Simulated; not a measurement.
Take WS2 (space group P6_3/mmc, No. 194; layered, stacked along the Cartesian z axis) as the base.

```yaml
crystal:
  lattice:
    - [3.15413, 0.00000, 0.00000]
    - [-1.57707, 2.73156, 0.00000]
    - [0.00000, 0.00000, 12.14083]
  atoms:
    - { symbol: W, position: [0.66667, 0.33333, 0.75000] }
    - { symbol: W, position: [0.33333, 0.66667, 0.25000] }
    - { symbol: S, position: [0.66667, 0.33333, 0.37970] }
    - { symbol: S, position: [0.33333, 0.66667, 0.87970] }
    - { symbol: S, position: [0.33333, 0.66667, 0.62030] }
    - { symbol: S, position: [0.66667, 0.33333, 0.12030] }
```

Cartesian axes are those of the cell as printed.

Method: PBE-D3(BJ), no spin-orbit coupling.

Strains are applied to the cell and any free atomic positions relax.

One change was made to it. Results:

```tsv
quantity	base	after
energy relative to the base (free energy F)	0 meV/atom	+11 meV/atom
band gap	0.88 eV	0.89 eV
shortest interatomic distance	2.407 Å	2.404 Å
```

Q: Which of these changes matches the shifts?
A. uniaxial strain ε_xx = +1.80 %
B. uniaxial strain ε_xx = +0.60 %
C. uniaxial strain ε_xx = +1.20 %
D. uniaxial strain ε_xx = +2.40 %
E. uniaxial strain ε_xx = +3.00 %

A: E, uniaxial strain ε_xx = +3.00 %. For comparison, the energy relative to the base in the other runs: uniaxial strain ε_xx = +0.60 % gives +0.5 meV/atom; uniaxial strain ε_xx = +2.40 % gives +7.4 meV/atom; uniaxial strain ε_xx = +1.80 % gives +4.3 meV/atom; uniaxial strain ε_xx = +1.20 % gives +1.9 meV/atom.

Spin-orbit coupling, missing from the scalar runs, can matter with W. Whether these cells are dynamically stable was not tested.
